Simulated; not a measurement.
**Ag: energy against volume**

Ag (fcc, Fm-3m, 17.847 Å³/atom at rest, cube axes along x, y and z) under an equal strain ε along all three axes. PBE in a plane-wave DFT program (PAW, default set), 420 eV, 27×27×27 Γ-centred mesh, Fermi-Dirac smearing 0.10 eV; ions are relaxed within the symmetry of each cell.

Here V stands for volume and E for E less E0.

| volume (Å³/atom) | E less E0 (meV/atom) | pressure (GPa) |
|---|---|---|
| 16.797 | 19.96 | 6.56 |
| 17.056 | 10.94 | 4.70 |
| 17.317 | 4.73 | 2.99 |
| 17.580 | 1.14 | 1.43 |
| 17.847 | 0.00 | 0.00 |
| 18.116 | 1.13 | -1.30 |
| 18.388 | 4.38 | -2.49 |
| 18.662 | 9.59 | -3.56 |
| 18.939 | 16.62 | -4.54 |
| 19.502 | ? | ? |

Q: Fit E against V with the third-order Birch-Murnaghan form, a cubic in V^(-2/3), and predict the withheld value at V = 19.502.

A: With u = V^(-2/3) - 0.147, the rows have u = 0.005468, 0.003921, 0.002400, 0.000907, -0.000572, -0.002025, -0.003459, -0.004867, -0.006256. Least squares gives E = 0.166 + 596.5·u + 535709·u² + 3176157·u³. Residuals (row less fit): -0.004, 0.008, 0.003, -0.010, 0.001, 0.002, -0.001, 0.004, -0.003; standard error 0.006 (degrees of freedom: 5). Its minimum lies at u = -0.000560, so V0 = (0.146440)^(-3/2) = 17.84. There d²E/du² = 1061000, so B0 = (4/9) × 17.84^(-7/3) × 1061000 × 0.160218 = 90.8 GPa (the last factor turns the table's units into GPa). At the withheld row, u = -0.008978, so E = 0.166 + 596.5 × (-0.008978) + 535709 × (-0.008978)² + 3176157 × (-0.008978)³ = 35.693 meV/atom. The calculation gives 35.62 meV/atom, 0.073 meV/atom below the prediction (0.2 % of the range of E in the table). The row lies outside the fitted rows, so this is an extrapolation. From the scatter of the fitted rows alone, a prediction at this place has a standard error of 0.026 meV/atom, so the miss is 2.8 times that.

In a metal these values are sensitive to mesh and smearing; energies are taken to zero smearing, stresses follow the free energy. Other structures, which can take over under pressure, weren't tried. Rows are the converged runs of the series near zero and its far end; series whose fitted rows scatter by over a few per cent of the range, as at a crossing or softening among them, aren't shown in this form.
